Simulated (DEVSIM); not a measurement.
Device: abrupt In0.49Ga0.51P p-n junction, at 300 K.

```
layer (left to right)       material  thickness (μm)  Nd (cm⁻³)  Na (cm⁻³)  τn (s)  τp (s)
---------------------  -------------  --------------  ---------  ---------  ------  ------
1                      In0.49Ga0.51P            15.0          -     1.8e17  4.4e-9  4.4e-9
2                      In0.49Ga0.51P           0.650     1.8e16          -  4.4e-9  4.4e-9
```

Left contact: ohmic. Right contact: ohmic. Voltage is applied to the left contact. Recombination: SRH at mid-gap, Auger. Mobility is constant in doping.

The device is made up for the run: typed textbook-type constants, with dimensions and the other settings drawn at random. Values at 300 K.

| parameter | In0.49Ga0.51P |
|---|---|
| gap (eV) | 1.89 |
| affinity (eV) | 4 |
| permittivity | 11.8 |
| Nc (cm⁻³) | 9e17 |
| Nv (cm⁻³) | 1.3e19 |
| μn (cm²/Vs) | 1500 |
| μp (cm²/Vs) | 80 |
| Cn (cm⁶/s) | 3e-30 |
| Cp (cm⁶/s) | 3e-30 |

Simulated with DEVSIM: 1D drift-diffusion, Boltzmann statistics, complete ionisation; no tunnelling, impact ionisation, image-force lowering or self-heating.

Tabulate band edges, carrier densities and field at 1.3 V on the left contact.

Energies count from the Fermi level of the right contact; mesh points crowd at the junctions.

```csv
x (μm),Ec (eV),Ev (eV),n (cm⁻³),p (cm⁻³),field (V/cm)
0.000,0.479,-1.411,< 1e2,1.8e17,≈ 0
0.02601,0.479,-1.411,2700000,1.8e17,≈ 0
0.08443,0.479,-1.411,8700000,1.8e17,≈ 0
0.2016,0.479,-1.411,2.1e7,1.8e17,≈ 0
0.6001,0.479,-1.411,6.2e7,1.8e17,≈ 0
1.274,0.479,-1.411,1.3e8,1.8e17,≈ 0
2.677,0.479,-1.411,2.9e8,1.8e17,≈ 0
7.445,0.479,-1.411,1.2e9,1.8e17,≈ 0
11.26,0.479,-1.411,3.2e9,1.8e17,≈ 0
13.21,0.479,-1.411,5.2e9,1.8e17,≈ 0
14.19,0.479,-1.411,6.6e9,1.8e17,≈ 0
14.71,0.479,-1.411,7.5e9,1.8e17,≈ 0
14.88,0.479,-1.411,7.8e9,1.8e17,≈ 0
14.95,0.479,-1.411,8.1e9,1.8e17,-730
15.00,0.432,-1.458,4.9e10,2.9e16,-37000
15.02,0.342,-1.548,1.6e12,8.7e14,-35000
15.07,0.212,-1.678,2.5e14,5.7e12,-22000
15.16,0.112,-1.778,1.2e16,1.1e11,-3200
15.42,0.101,-1.789,1.8e16,3.6e10,≈ 0
15.54,0.101,-1.789,1.8e16,1.6e10,≈ 0
15.61,0.101,-1.789,1.8e16,5.8e9,≈ 0
15.65,0.101,-1.789,1.8e16,< 1e2,≈ 0
```
